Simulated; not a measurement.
```xyz
2
Lattice="13.5000 0.0000 0.0000 0.0000 11.0000 0.0000 0.0000 0.0000 3.8846" Properties=species:S:1:pos:R:3 pbc="T T T"
Ce     5.9420     5.5000     0.0000
Ce     7.5580     5.5000     1.9423
```

Computed with PBE (plane waves to 420 eV, PAW). Mesh 1×1×58. Collinear spin, started with parallel moments, and moments remain. Isolated but for its images some 11 Å away. A hypothetical model. Symmetry and one short period hold its shape; lower forms weren't sought. Pairing along the axis, which can open a gap, is among the distortions not tried. No Hubbard term is applied. Fermi–Dirac width 0.02 eV. On relaxing, bonds broke or formed, so the name tells the start alone.

Task: Give the properties of this body.

Result: 
- net spin moment = 0.62 μB a period
- PBE gap = none (under 0.01 eV)
